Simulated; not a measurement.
Consider a 80-atom cell of (Ga,Al)2O3 started in the beta-gallia structure, site fractions Ga 0.500, Al 0.500, short-range order 0.00 among the nearest mixed sites of the first mixed sublattice (0 is random, a negative value favours unlike neighbours), space group P1 at the end. Its start:

```
CELL_PARAMETERS angstrom
     -0.00006    -6.01924    -0.00005
     11.83166     0.00010    -2.91757
     -0.00073     0.00010    11.54989
ATOMIC_POSITIONS crystal
  Ga 0.99894 0.09072 0.39799
  Al 0.99854 0.08877 0.89430
  Ga 0.50076 0.09102 0.39880
  Al 0.50130 0.08588 0.89431
  Al 0.25084 0.59118 0.40013
  Ga 0.24921 0.59279 0.89893
  Al 0.74956 0.59260 0.39974
  Ga 0.75141 0.59324 0.89754
  Al 0.99791 0.90623 0.10112
  Al 0.99968 0.90880 0.60157
  Ga 0.50194 0.90533 0.10167
  Ga 0.49997 0.91076 0.60236
  Al 0.25102 0.41079 0.10143
  Al 0.24943 0.41314 0.60724
  Ga 0.74893 0.41085 0.10024
  Al 0.75081 0.41498 0.60677
  Ga 0.99977 0.65799 0.15793
  Al 0.99973 0.65744 0.65615
  Al 0.50019 0.65776 0.16224
  Al 0.50036 0.65707 0.65648
  Ga 0.24945 0.15730 0.15352
  Al 0.24814 0.15791 0.66191
  Ga 0.75035 0.15720 0.15419
  Ga 0.75172 0.15946 0.65652
  Ga 0.00001 0.34665 0.34591
  Al 0.00184 0.34108 0.84000
  Ga 0.49981 0.34617 0.34592
  Ga 0.49682 0.34067 0.84445
  Ga 0.24900 0.83950 0.34592
  Ga 0.24783 0.84227 0.84315
  Al 0.75017 0.83929 0.34079
  Al 0.75161 0.84140 0.83670
  O  0.99937 0.16077 0.04709
  O  0.01028 0.16290 0.55744
  O  0.50040 0.15932 0.04667
  O  0.48999 0.16246 0.55886
  O  0.25912 0.66758 0.05809
  O  0.25060 0.65943 0.55480
  O  0.74075 0.66206 0.05793
  O  0.74960 0.65661 0.55512
  O  0.99042 0.83637 0.44823
  O  0.98917 0.83851 0.94539
  O  0.50925 0.83418 0.44480
  O  0.51015 0.83629 0.94036
  O  0.24984 0.34347 0.45271
  O  0.24085 0.34102 0.94770
  O  0.75001 0.34197 0.45372
  O  0.75818 0.33481 0.94164
  O  0.00102 0.17479 0.28148
  O  0.00939 0.17474 0.78588
  O  0.49906 0.17361 0.28093
  O  0.49008 0.16932 0.78324
  O  0.25738 0.67025 0.28490
  O  0.24790 0.67184 0.77593
  O  0.74396 0.67332 0.28668
  O  0.75270 0.67497 0.77793
  O  0.99026 0.82783 0.21721
  O  0.99235 0.82514 0.71261
  O  0.50944 0.82148 0.21890
  O  0.50839 0.82282 0.71587
  O  0.25122 0.33102 0.21442
  O  0.24250 0.32613 0.71569
  O  0.74917 0.32967 0.21961
  O  0.75967 0.32998 0.71663
  O  0.00810 0.49525 0.12718
  O  0.00096 0.49672 0.62910
  O  0.49172 0.49834 0.12614
  O  0.49931 0.49580 0.62972
  O  0.24212 0.98999 0.12466
  O  0.24057 0.99620 0.62787
  O  0.75801 0.99270 0.12755
  O  0.75943 0.99518 0.62912
  O  0.99978 0.51243 0.37439
  O  0.00028 0.50072 0.87149
  O  0.50058 0.51145 0.37474
  O  0.50014 0.50356 0.86959
  O  0.25021 0.00089 0.37058
  O  0.24872 0.00728 0.87126
  O  0.74943 0.99849 0.37262
  O  0.75114 0.00412 0.86958
```

The mixing enthalpy is taken against the end members in the beta-gallia type (which need not be the stable form of Al2O3), relaxed in the same cell and mesh.

Calculation: PBE (plane waves to 420 eV, PAW). Spin–orbit coupling is left out; PBE gaps are too small against experiment. Its k-point mesh 4×2×2, Fermi–Dirac width 0.01 eV.

```csv
end member,weight,volume per atom (Å³)
Ga2O3,0.500,10.97
Al2O3,0.500,9.65
```

Question: Predict the alloy's volume, bond lengths, mixing enthalpy and gap.

Answer: 
* **volume per atom**: 10.31 Å³
* **Ga–O bonds (within 1.22 times the sum of covalent radii)**: 1.965 Å on average, from 1.840 to 2.131 (82)
* **Al–O bonds (within 1.22 times the sum of covalent radii)**: 1.880 Å on average, from 1.768 to 2.054 (78)
* **mixing enthalpy per site of the mixed sublattice**: 24 meV
* **departure of the mean lattice parameter from Vegard's line**: under 0.15 %, inside the noise of the relaxations
* **PBE gap over the mesh and listed points off it**: 3.00 eV
